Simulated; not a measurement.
Predicting one run from its neighbours: the energy against the vacuum, a (110) slab of ZnSe (cut from a parent of space group no. 216; 12 atoms in the cell)

```yaml
crystal:
  lattice:
    - [5.64165, 0.00000, 0.00000]
    - [0.00000, 3.98925, 0.00000]
    - [0.00000, 0.00000, 39.97309]
  atoms:
    - { symbol: Se, position: [0.25000, 0.25000, 0.37525] }
    - { symbol: Se, position: [0.75000, 0.75000, 0.42515] }
    - { symbol: Se, position: [0.25000, 0.25000, 0.47505] }
    - { symbol: Se, position: [0.75000, 0.75000, 0.52495] }
    - { symbol: Se, position: [0.25000, 0.25000, 0.57485] }
    - { symbol: Se, position: [0.75000, 0.75000, 0.62475] }
    - { symbol: Zn, position: [0.00000, 0.25000, 0.42515] }
    - { symbol: Zn, position: [0.50000, 0.75000, 0.37525] }
    - { symbol: Zn, position: [0.00000, 0.25000, 0.52495] }
    - { symbol: Zn, position: [0.50000, 0.75000, 0.47505] }
    - { symbol: Zn, position: [0.00000, 0.25000, 0.62475] }
    - { symbol: Zn, position: [0.50000, 0.75000, 0.57485] }
```

Level of theory: LDA (PW92), default PAW files made with PBE (plane waves).

Base settings: basis.ecutwfc = 420 eV; kpoints.mp_grid.grid = 2 3 1; hamiltonian.xc = lda; hamiltonian.pseudopotentials = {kind: paw} (the program's default PAW files); scf.occupations.method = fermi_dirac; scf.occupations.width = 0.01 eV.

The last step of the ladder, which sets the zero, is vacuum between outermost atoms (Å) = 30.0.

The starting cell has typed, rounded lattice constants, without a prior relaxation at this level. The slab is cut from that crystal, and its faces are unrelaxed. Its lattice was rescaled by up to half a per cent. Spin polarisation is off, though cut faces can carry moments; a gap of a slab can lie between surface states. Forces in the cell shown exceed 1 eV/Å.

The differences are negative here: closer images bind.

An empirical form: the interaction of two facing surfaces decays exponentially with the gap, by the tails of the wave functions or, on ionic faces, by the in-plane pattern of charges: ln|ΔF| = a + b·d. One k-point is taken across the vacuum.

| vacuum (Å) | size of F less the last step's (meV/atom) | ln of it |
|---|---|---|
| 3.0 | 71.19 | 4.265 |
| 4.0 | 13.96 | 2.636 |
| 5.0 | ? | ? |
| 6.0 | 0.37 | -0.994 |
| 7.0 | 0.05 | -2.996 |

Q: Fit the line to the 4 rows given and predict the withheld one.

A: Means: x̄ = 5.0000, ȳ = 0.72775. Σ(x − x̄)(y − ȳ) = -18.15 and Σ(x − x̄)² = 10.00, so b = -1.815 and a = ȳ − b·x̄ = 9.8027; the decay length is 0.55 Å. The largest residual of the fitted rows is 0.094. At x = 5.0 the line gives 0.728, that is 2.07 meV/atom. The run gave 2.32 meV/atom, a miss of 0.25 meV/atom (11 %). The table is a window of a longer ladder. The rows were chosen because the form fits them, the withheld one included, so this shows the method and is no test of the form.

Left out of this page: 7 runs of the series outside the window shown, repeating another row's setting, or not comparable.

Keys are those of the program.
